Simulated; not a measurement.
The reference is a 32-atom supercell of AlN in the wurtzite structure (space group P6_3mc, No. 186; a = 3.114 Å, c = 4.984 Å) at its relaxed geometry.

Level of theory: DFT with PBEsol, PAW potentials and a 420 eV plane-wave cutoff, no SOC.

For the base:

| Property | Value |
|---|---|
| Mean distance from the defect site to its nearest host atoms | 1.89 Å |
| Gap of the supercell | 4.09 eV |
| Pressure | 0.0 GPa |

Perturbation: a neutral B on a Al site, atoms relaxed at fixed cell, starting from a slightly rattled geometry.

**Question.** Predict the new mean distance from the defect site to its nearest host atoms, largest displacement of a host atom from its site in the perfect cell, gap of the supercell, total moment of the cell and pressure.

**Answer.** The mean distance from the defect site to its nearest host atoms falls by 0.21 Å, from 1.89 Å to 1.68 Å; the largest displacement of a host atom from its site in the perfect cell is 0.23 Å; the gap of the supercell shrinks by 0.268 eV (4.09 eV → 3.83 eV); the total moment of the cell amounts to 0.0 μB; the pressure goes from zero to -6.0 GPa.

The cell is small, so the values are those of an ordered compound at a high defect concentration; dilute-limit values will differ. Seeded moments were not kept for B on a Al site. The defect cell is spin-polarised and ends with 0.0 μB.
